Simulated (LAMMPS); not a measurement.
Pressure dependence of SiO2 (quartz) at 1440 K, from the crystal.

Model: classical MD, pair style vashishta, file SiO.1994.vashishta; code LAMMPS.

```csv
P (GPa),state,volume,coordination number of O by Si
0,crystal; no diffusion seen in 30 ps,13.776 ± 0.001 Å³/atom,2.00 (counted to 2.46 Å)
2,solid with O atoms 0.40 Å off their starting sites on average but every Si still bonded to four O; no diffusion seen in 30 ps,13.530 ± 0.006 Å³/atom,2.00 (counted to 2.38 Å)
5,crystal; no diffusion seen in 30 ps,13.066 ± 0.001 Å³/atom,2.00 (counted to 2.38 Å)
```

Caution (rows 0; 5): in nature this polymorph isn't the stable one over the whole range of temperature at this pressure, and short runs keep a crystal in its starting form.

Caution (rows 0; 5): a run this short can hold a crystal over, or a liquid under, the potential's own melting point, which these runs don't give.

States go by the mean squared displacement: a species diffuses where it passes 1.5 Å², still rises and gives D over 1e-6 cm²/s; a solid isn't called a crystal in its starting structure where the atoms of one element lie 0.35 Å off their sites on average (which small shifts within an unbroken network can also do) or a cubic box changes its shape by 3 %, or the axial ratios of another lie 8 % off the starting cell's, which the potential's own relaxation can also do.

Uncertainties are statistical and leave out the potential's own error.
